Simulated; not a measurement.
Equilibrium lattice constant a of rock-salt CdTe (model structure) at several levels of theory

No measured value is used here.

```csv
level (code),value (Å)
LDA,[?]
PBE,6.124
PBE-D4,6.026
r²SCAN,6.085
HSE06,6.076
```

Problem. Complete the blanks.

Solution. 
- LDA, value (Å): 5.930

HSE06: hybrids on metals are sensitive to the k mesh and can open a false gap. K meshes differ between the levels. The program's density-functional and Hartree–Fock values are scalar-relativistic unless marked +SOC, with PAW data made under PBE.

A model structure was made by putting elements into a prototype or built by hand; it is no filed structure, need not be a known phase, and can be a saddle point held by its symmetry.
